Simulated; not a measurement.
TiRh (P4/mmm, No. 123), treated with PBE (PAW).

Run with plane-wave cutoff 520 eV, no spin polarisation, scalar-relativistic PAW data made under PBE.

Computed at the level's own relaxed cell.

Give the computed lattice parameter a and c axis length.


- lattice parameter a = 2.961 Å
- c axis length = 3.419 Å

Static lattice: no zero-point or thermal effects.

The result took very roughly 2.5 core-minutes.
